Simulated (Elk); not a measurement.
A self-consistent single point of KCl (I4mm, 2 atoms in the cell) with Elk

Level of theory: PBE, all-electron FP-LAPW, Elk's shipped species files, APW+lo basis with extra local orbitals run with Elk 10.2.4.

This input was run:

```
tasks
  0

xctype
  20

rgkmax
  7.5

gmaxvr
  14.0

nxlo
  2

lorbcnd
  .true.

lmaxi
  3

swidth
  0.000734986

maxscl
  100

scale
  8.379723195

avec
    0.0000000000    0.7071067812    0.7071067812
    0.7071067812    0.0000000000    0.7071067812
    0.7071067812    0.7071067812    0.0000000000

sppath
  'species/'

atoms
  2
  'K.in'
  1
  0.0079730000  0.0079730000  -0.0079730000    0.0 0.0 0.0
  'Cl.in'
  1
  0.5000000000  0.5000000000  0.5000000000    0.0 0.0 0.0

ngridk
  3 3 3
```

Output, abridged:

```
│ Elk code version 10.2.4 │

All units are atomic (Hartree, Bohr, etc.)

│ Ground-state run starting from atomic densities │

Lattice vectors :
   0.000000000       5.925359096       5.925359096
   5.925359096       0.000000000       5.925359096
   5.925359096       5.925359096       0.000000000

Unit cell volume      :    416.0772985
Brillouin zone volume :   0.5961637761

Muffin-tin inner radius fraction :   0.1000000000E-01

Nuclei treated as point charges

Species :    1 (K)
 parameters loaded from : K.in
 name : potassium
 nuclear charge    :   -19.00000000
 electronic charge :    19.00000000
 atomic mass :    71271.84084
 muffin-tin radius :    2.400000000
 number of radial points in muffin-tin :    497
 atomic positions (lattice), magnetic fields (Cartesian) :
   1 :   0.00000000  0.00000000  0.00000000    0.00000000  0.00000000  0.00000000

Species :    2 (Cl)
 parameters loaded from : Cl.in
 name : chlorine
 nuclear charge    :   -17.00000000
 electronic charge :    17.00000000
 atomic mass :    64626.86545
 muffin-tin radius :    2.200000000
 number of radial points in muffin-tin :    397
 atomic positions (lattice), magnetic fields (Cartesian) :
   1 :   0.49202700  0.49202700  0.50797300    0.00000000  0.00000000  0.00000000

Total number of atoms per unit cell :    2

Spin treatment :
 spin-unpolarised

Number of Bravais lattice symmetries :   48
Number of crystal symmetries         :    8
Crystal has no inversion symmetry
Complex Hermitian eigensolver will be used

k-point grid :      3     3     3
k-point offset :    0.000000000       0.000000000       0.000000000
k-point set is reduced with full crystal symmetry group
Total number of k-points :        9

Muffin-tin radius times maximum |G+k| :    7.500000000
 using average radius
Maximum |G+k| for APW functions       :    3.260869565
Maximum (1/2)|G+k|²                   :    5.316635161
Maximum |G| for potential and density :    14.00000000
 potential will be trimmed for |G| > 2 gkmax
Constant for pseudocharge density :    8
Radial integration step length :    4

G-vector grid sizes :     40    40    40
Number of G-vectors :    19339

Maximum angular momentum used for
 APW functions                      :    8
 outer part of muffin-tin           :    6
 inner part of muffin-tin           :    3

Total nuclear charge    :   -36.00000000
Total core charge       :    20.00000000
Total valence charge    :    16.00000000
Total excess charge     :    0.000000000
Total electronic charge :    36.00000000

Effective Wigner radius, rₛ :    1.402579984

Number of empty states         :    8
Total number of valence states :   16
Total number of core states    :   20

Conduction state local-orbitals added automatically
Total number of local-orbitals :  135

Exchange-correlation functional :     20     0     0
 Perdew-Burke-Ernzerhof, Phys. Rev. Lett. 77, 3865 (1996)
 gradient requirement :    1
 generalised gradient approximation (GGA)

Smearing type :    3
 Fermi-Dirac
Smearing width :   0.7349860000E-03
Effective electronic temperature (K) :    232.0902224

Mixing type :    3
 Broyden mixing, J. Phys. A: Math. Gen. 17, L317 (1984)

Kohn-Sham potential initialised from atomic data

│ Self-consistent loop started │
│ Loop number : 1 │
 total energy                :     -1068.29992670
│ Loop number : 2 │
 total energy                :     -1068.24729957
RMS change in Kohn-Sham potential (target) :   0.3674797953     (  0.1000000000E-05)
Absolute change in total energy (target)   :   0.5262712709E-01 (  0.1000000000E-03)
│ Loop number : 3 │
 total energy                :     -1067.39193302
RMS change in Kohn-Sham potential (target) :   0.2972454305     (  0.1000000000E-05)
Absolute change in total energy (target)   :   0.8685233408     (  0.1000000000E-03)
│ Loop number : 4 │
 total energy                :     -1065.63128186
RMS change in Kohn-Sham potential (target) :   0.1487779387     (  0.1000000000E-05)
Absolute change in total energy (target)   :    1.977781995     (  0.1000000000E-03)
│ Loop number : 5 │
 total energy                :     -1064.46069234
RMS change in Kohn-Sham potential (target) :   0.5036648401E-01 (  0.1000000000E-05)
Absolute change in total energy (target)   :    1.665035012     (  0.1000000000E-03)
│ Loop number : 6 │
 total energy                :     -1064.01679812
RMS change in Kohn-Sham potential (target) :   0.1294614294E-01 (  0.1000000000E-05)
Absolute change in total energy (target)   :   0.8601529709     (  0.1000000000E-03)
│ Loop number : 7 │
 total energy                :     -1063.86378990
RMS change in Kohn-Sham potential (target) :   0.7247391012E-03 (  0.1000000000E-05)
Absolute change in total energy (target)   :   0.3680464664     (  0.1000000000E-03)
│ Loop number : 8 │
 total energy                :     -1063.86215093
RMS change in Kohn-Sham potential (target) :   0.3874643948E-03 (  0.1000000000E-05)
Absolute change in total energy (target)   :   0.9365058714E-01 (  0.1000000000E-03)
│ Loop number : 9 │
 total energy                :     -1063.85902240
RMS change in Kohn-Sham potential (target) :   0.5307419553E-04 (  0.1000000000E-05)
Absolute change in total energy (target)   :   0.2654117991E-01 (  0.1000000000E-03)
│ Loop number : 10 │
 total energy                :     -1063.85878111
RMS change in Kohn-Sham potential (target) :   0.2489906329E-04 (  0.1000000000E-05)
Absolute change in total energy (target)   :   0.6876580588E-02 (  0.1000000000E-03)
│ Loop number : 11 │
 total energy                :     -1063.85856329
RMS change in Kohn-Sham potential (target) :   0.1831340216E-05 (  0.1000000000E-05)
Absolute change in total energy (target)   :   0.1936970457E-02 (  0.1000000000E-03)
│ Loop number : 12 │
 total energy                :     -1063.85854307
RMS change in Kohn-Sham potential (target) :   0.1000277957E-05 (  0.1000000000E-05)
Absolute change in total energy (target)   :   0.5044635675E-03 (  0.1000000000E-03)
│ Loop number : 13 │
 total energy                :     -1063.85851812
RMS change in Kohn-Sham potential (target) :   0.1284293079E-06 (  0.1000000000E-05)
Absolute change in total energy (target)   :   0.1510588418E-03 (  0.1000000000E-03)
│ Loop number : 14 │
 total energy                :     -1063.85851645
RMS change in Kohn-Sham potential (target) :   0.3974606828E-07 (  0.1000000000E-05)
Absolute change in total energy (target)   :   0.3944080845E-04 (  0.1000000000E-03)
Convergence targets achieved

│ Loop number : 15 │

Energies :
 Fermi                       :    -0.109941478400E-01
 sum of eigenvalues          :     -609.477562988
 electron kinetic            :      1070.14619300
 core electron kinetic       :      1015.99518640
 Coulomb                     :     -2072.22354314
 Coulomb potential           :     -1599.80063779
 nuclear-nuclear             :     -136.474314086
 electron-nuclear            :     -2271.69782032
 Hartree                     :      335.948591266
 Madelung                    :     -1272.32322425
 xc potential                :     -79.8231181964
 exchange                    :     -60.3784172254
 correlation                 :     -1.40274923340
 electron entropic           :    -0.165550901524E-11
 total energy                :     -1063.85851660

Density of states at Fermi energy :   0.1360428564E-06
 (states/Hartree/unit cell)

Estimated indirect band gap :   0.1913889392
 from k-point      1 to k-point      1
Estimated direct band gap   :   0.1913889392
 at k-point      1

Charges :
 core                        :    20.00000000
 valence                     :    16.00000000
 interstitial                :    2.718043764
 muffin-tins (core leakage)
  species :    1 (K)
   atom    1                 :    17.59986745     (  0.1139021482E-06)
  species :    2 (Cl)
   atom    1                 :    15.68208879     (  0.1538571918E-04)
 total in muffin-tins        :    33.28195624
 total calculated charge     :    36.00419563
 total charge                :    36.00000000
 error                       :   0.4195626504E-02

│ Self-consistent loop stopped │
```

The run converged in 15 iterations. The count includes the last loop, which Elk runs after its targets are met.

The starting cell has typed, rounded lattice constants, without a prior relaxation at this level. Its lattice was rescaled by up to half a per cent. One atom was moved a little off its site on purpose. Values depend on the basis (sphere radii, cutoffs, local orbitals), which need not be converged.
